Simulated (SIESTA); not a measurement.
**Input and output of a self-consistent single point for Cs (Fm-3m, 1 atom in the cell) (SIESTA)**

Method of the run: GGA PBE, numerical atomic orbitals DZP, PseudoDojo PBE standard norm-conserving potentials (rewritten from UPF to PSML) (SIESTA).

Input:

```
# files in the folder: Cs.psml (PseudoDojo PBE standard)
SystemName  Cs
SystemLabel siesta

NumberOfAtoms                1
NumberOfSpecies              1
%block ChemicalSpeciesLabel
  1 55 Cs
%endblock ChemicalSpeciesLabel
LatticeConstant              1.0 Ang
%block LatticeVectors
     0.000000000    3.948335000    3.948335000
     3.948335000    0.000000000    3.948335000
     3.948335000    3.948335000    0.000000000
%endblock LatticeVectors
AtomicCoordinatesFormat      Ang
%block AtomicCoordinatesAndAtomicSpecies
     0.000000000    0.000000000    0.000000000  1
%endblock AtomicCoordinatesAndAtomicSpecies

XC.functional                GGA
XC.authors                   PBE
PAO.BasisSize                DZP
PAO.EnergyShift              0.01 Ry
MeshCutoff                   300 Ry
%block kgrid.MonkhorstPack
   10   0   0  0.0
    0  10   0  0.0
    0   0  10  0.0
%endblock kgrid.MonkhorstPack
OccupationFunction           MP
OccupationMPOrder            0
ElectronicTemperature        272.0 meV

MaxSCFIterations             150
SCF.Mixer.Method             Broyden
SCF.Mixer.Weight             0.25
SCF.Mixer.History            8
SCF.DM.Tolerance             1.0E-04
Diag.ParallelOverK           true
WriteForces                  true
```

Output (repeated stretches shortened):

```
reinit: Reading from file input.fdf

reinit: System Name: Cs
reinit: System Label: siesta

coor:   Atomic-coordinates input format  =     Cartesian coordinates
coor:                                          (in Angstroms)

siesta: Atomic coordinates (Bohr) and species
siesta:      0.00000   0.00000   0.00000  1        1

siesta: System type = bulk

initatomlists: Number of atoms, orbitals, and projectors:      1     9    18

siesta: ******************** Simulation parameters ****************************
redata: Spin configuration                          = none
redata: Time-Reversal Symmetry                      = T
redata: Number of Atomic Species                    =        1
redata: Mesh Cutoff                                 =   300.0000 Ry
redata: Net charge of the system                    =     0.0000 |e|
redata: Min. number of SCF Iter                     =        0
redata: Max. number of SCF Iter                     =      150
redata: SCF convergence failure will abort job
redata: SCF mix quantity                            = Hamiltonian
redata: Mix DM or H after convergence               =   F
redata: Recompute H after scf cycle                 =   F
redata: Mix DM in first SCF step                    =   T
redata: No kicks to SCF
redata: DM Mixing Weight for Kicks                  =     0.5000
redata: Require Harris convergence for SCF          =   F
redata: Harris energy tolerance for SCF             =     0.000100 eV
redata: Require DM convergence for SCF              =   T
redata: DM tolerance for SCF                        =     0.000100
redata: Require EDM convergence for SCF             =   F
redata: EDM tolerance for SCF                       =     0.001000 eV
redata: Require H convergence for SCF               =   T
redata: Hamiltonian tolerance for SCF               =     0.001000 eV
redata: Require (free) Energy convergence for SCF   =   F
redata: (free) Energy tolerance for SCF             =     0.000100 eV
redata: Using DFT-D3 dispersion                     =   F
redata: Using Saved Data (generic)                  =   F
redata: Method of Calculation                       = Diagonalization
redata: Electronic Temperature                      =  3156.4289 K
redata: Number of TDED substeps                     =        3
redata: Dynamics option                             = Single-point calculation
redata: Save all siesta data in one NC              =   F
redata: ***********************************************************************

%block SCF.Mixers
  Broyden
%endblock SCF.Mixers

%block SCF.Mixer.Broyden
  # Mixing method
  method broyden

  # Mixing options
  weight 0.2500
  weight.linear 0.2500
  weight.prime 0.2500
  history 8
%endblock SCF.Mixer.Broyden

DM_history_depth set to one: no extrapolation allowed by default for geometry relaxation
Size of DM history Fstack: 1
Total number of electrons:     9.000000
Total ionic charge:     9.000000

* ProcessorY, Blocksize:    1  10

* Orbital distribution balance (max,min):     9     9

k-point displ. along   1 input, could be:     0.00    0.50
k-point displ. along   2 input, could be:     0.00    0.50
k-point displ. along   3 input, could be:     0.00    0.50
 Kpoints in:          600 . Kpoints trimmed:          560

siesta: k-grid: Number of k-points = 560
siesta: k-points from Monkhorst-Pack grid
siesta: k-cutoff (effective) =    27.919 Ang
siesta: k-point supercell and displacements
siesta: k-grid:    10     0     0      0.000
siesta: k-grid:     0    10     0      0.000
siesta: k-grid:     0     0    10      0.000

diag: Algorithm                                     = D&C
diag: Parallel over k                               =   F
diag: Use parallel 2D distribution                  =   F
diag: Parallel block-size                           = 10
diag: Parallel distribution                         =     1 x     1
diag: Used triangular part                          = Lower
diag: Absolute tolerance                            =  0.100E-15
diag: Orthogonalization factor                      =  0.100E-05
diag: Memory factor                                 =  1.0000

superc: Internal auxiliary supercell:     5 x     5 x     5  =     125
superc: Number of atoms, orbitals, and projectors:    125   1125   2250

                        Single-point calculation

superc: Internal auxiliary supercell:     5 x     5 x     5  =     125
superc: Number of atoms, orbitals, and projectors:    125   1125   2250

outcell: Unit cell vectors (Ang):
        0.000000    3.948335    3.948335
        3.948335    0.000000    3.948335
        3.948335    3.948335    0.000000

outcell: Cell vector modules (Ang)   :    5.583789    5.583789    5.583789
outcell: Cell angles (23,13,12) (deg):     60.0000     60.0000     60.0000
outcell: Cell volume (Ang**3)        :    123.1039
new_DM -- step:     1
Initializing Density Matrix...

Attempting to read DM from file... Failed...
DM filled with atomic data:

InitMesh: MESH = 48 x 48 x 48 = 110592
InitMesh: Mesh cutoff (required, used) =   300.000   306.350 Ry

stepf: Methfessel-Paxton step function
       Using Hermite-Gauss polynomials of order  0

        iscf     Eharris(eV)        E_KS(eV)     FreeEng(eV)     dDmax    Ef(eV) dHmax(eV)
   scf:    1     -635.984968     -635.329098     -635.364876  0.297191 -2.014812  1.850070
   scf:    2     -635.395898     -635.363287     -635.399090  0.026104 -2.055399  1.245164
   scf:    3     -635.411046     -635.389914     -635.425774  0.049773 -2.137817  0.033452
   scf:    4     -635.389953     -635.389936     -635.425793  0.001395 -2.141650  0.005689
   scf:    5     -635.389948     -635.389942     -635.425794  0.000179 -2.143162  0.003905
   scf:    6     -635.389950     -635.389946     -635.425795  0.000121 -2.144230  0.002615
   scf:    7     -635.389952     -635.389949     -635.425796  0.000086 -2.144986  0.001703
   scf:    8     -635.389953     -635.389951     -635.425796  0.000058 -2.145488  0.001096
   scf:    9     -635.389953     -635.389952     -635.425796  0.000038 -2.145815  0.000701

SCF Convergence by DM+H criterion
max |DM_out - DM_in|         :     0.0000377455
max |H_out - H_in|      (eV) :     0.0007006983
SCF cycle converged after 9 iterations

Using DM_out to compute the final energy and forces

siesta: E_KS(eV) =             -635.3900

siesta: E_KS - E_eggbox =      -635.3900

siesta: Atomic forces (eV/Ang):
     1    0.000000   -0.000000    0.000000
   Tot    0.000000   -0.000000    0.000000
   Max    0.000000
   Res    0.000000    sqrt( Sum f_i^2 / 3N )
   Max    0.000000    constrained

Stress tensor Voigt[x,y,z,yz,xz,xy] (kbar):       -0.02       -0.02       -0.02       -0.00       -0.00       -0.00
(Free)E + p*V (eV/cell)     -635.4241
Target enthalpy (eV/cell)     -635.4258

siesta: Program's energy decomposition (eV):
siesta: Ebs     =      -133.299837
siesta: Eions   =       951.132668
siesta: Ena     =       265.150300
siesta: Ekin    =       139.204267
siesta: Enl     =        87.426627
siesta: Eso     =         0.000000
siesta: Edftu   =         0.000000
siesta: DEna    =         9.355133
siesta: DUscf   =         0.187618
siesta: DUext   =         0.000000
siesta: Ex      =      -169.770886
siesta: Ec      =       -15.810344
siesta: Exc     =      -185.581230
siesta: Eharris =      -635.389953
siesta: Etot    =      -635.389952
siesta: FreeEng =      -635.425796

siesta: Stress tensor (static) (eV/Ang**3):
siesta:    -0.000014   -0.000000   -0.000000
siesta:    -0.000000   -0.000014   -0.000000
siesta:    -0.000000   -0.000000   -0.000014

siesta: Cell volume =        123.103947 Ang**3

siesta: Pressure (static):
siesta:                Solid            Molecule  Units
siesta:           0.00000015          0.00000015  Ry/Bohr**3
siesta:           0.00001400          0.00001400  eV/Ang**3
siesta:           0.02242311          0.02242311  kBar
```

The run converged in 9 iterations.

The starting cell comes from a database of computed structures (which also holds hypothetical and non-ambient phases and stackings), without a prior relaxation at this level. Values carry the incompleteness of an atom-centred basis.
